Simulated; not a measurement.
Worked example: self-consistent single point of PdIn (P1, 2 atoms in the cell) in the unnamed code.

Method: LDA (PW92), PAW files made with PBE (plane waves; the unnamed code).

```yaml
crystal:
  lattice:
    - [3.25000, 0.00000, 0.00000]
    - [0.00000, 3.25000, 0.00000]
    - [0.00000, 0.00000, 3.25000]
  atoms:
    - { symbol: In, position: [0.50130, 0.49836, 0.49347] }
    - { symbol: Pd, position: [0.99870, 0.00164, 0.00653] }
```

Reference input (self-consistent single point, DFT, PBE, plane waves, PAW files): kpoints.mp_grid.grid = 8 8 8; hamiltonian.xc = pbe; hamiltonian.pseudopotentials = {kind: paw} (the program's default PAW files); scf.occupations.method = gaussian; scf.occupations.width = 0.01 Ry. This run's input differs from it in these lines:

Unnamed-code input:
```diff
@@ -12,3 +12,3 @@
 hamiltonian:
-  xc: pbe
+  xc: lda
   pseudopotentials: { paw: { folder: ./paw }, kind: paw }
```

The program printed (abridged):

```
SCF iter   1: F=—  HF=-12306.758729 eV  |F-HF|=—  |Δ(HF+E_count)|=         —  Δρ=2.10e-1  dr2=2.11e1  ethr=3.10e-3  ⟨swp⟩=5.1  Hψ=23800  notcnv=0
all-band conjugate gradients solve this SCF's bands
preconditioner: auto → none
SCF iter   2: F=—  HF=-12304.705906 eV  |F-HF|=—  |Δ(HF+E_count)|=    2.05e0  Δρ=1.34e-1  dr2=9.42e0  ethr=3.10e-3  ⟨swp⟩=2.0  Hψ=9669  notcnv=0  defer=42
   [... lines left out ...]
SCF iter   5: F=—  HF=-12302.911879 eV  |F-HF|=—  |Δ(HF+E_count)|=   9.13e-4  Δρ=1.62e-3  dr2=8.93e-4  ethr=8.33e-6  ⟨swp⟩=2.0  Hψ=8037  notcnv=0  defer=79
SCF iter   6: F=—  HF=-12302.911589 eV  |F-HF|=—  |Δ(HF+E_count)|=   2.90e-4  Δρ=2.57e-4  dr2=4.12e-5  ethr=2.88e-6  ⟨swp⟩=2.0  Hψ=6559  notcnv=0  defer=79
SCF iter   7: F=—  HF=-12302.911579 eV  |F-HF|=—  |Δ(HF+E_count)|=   1.00e-5  Δρ=1.40e-5  dr2=7.05e-8  ethr=3.23e-10  ⟨swp⟩=5.9  Hψ=27858  notcnv=0
SCF iter   8: F=-12302.911579 eV  HF=-12302.911579 eV  |F-HF|=1.75e-8  |Δ(HF+E_count)|=   1.42e-8  Δρ=6.43e-6  dr2=2.17e-8  ethr=2.28e-10  ⟨swp⟩=2.0  Hψ=18403  notcnv=0
SCF 1 converged in 8 iterations: F = -12302.911579 eV  dr2 = 2.17e-8
Free energy (F): -12302.911579 eV
Internal energy: -12302.900444 eV  (E = F + TS)
E sigma→0 (E₀):  -12302.906011 eV
Entropy (-TS):   -0.011135 eV (-5.568 meV/atom)
Fermi energy:    16.692259 eV
--- Forces (eV/Å), atoms counted from 1 ---
  atom   1  In    -0.03166695     0.03993313     0.15753644
  atom   2  Pd     0.03162256    -0.03987789    -0.15732003
--- Stress (GPa, compression-positive) ---
       -4.538410      -0.009116      -0.036034
       -0.009116      -4.540019       0.045442
       -0.036034       0.045442      -4.603829
  P = ⅓ Tr σ = -4.5608 GPa (-45.608 kbar)
  The stress holds the Pulay correction. Without it, at fixed plane waves, as pw.x and ABINIT print it: P = -4.5868 GPa
```

The run converged in 8 iterations. Against the reference run the pressure goes from 6.56 to -4.56 GPa and the largest force goes from 0.208 to 0.166 eV/Å.

The starting cell has typed, rounded lattice constants, without a prior relaxation at this level. Its atoms were displaced at random from the sites of space group no. 221. Spin polarisation is off. With a pressure of about -5 GPa the cell is away from its equilibrium volume at this level. The unnamed code's pressure includes its estimate of the finite-basis (Pulay) stress.
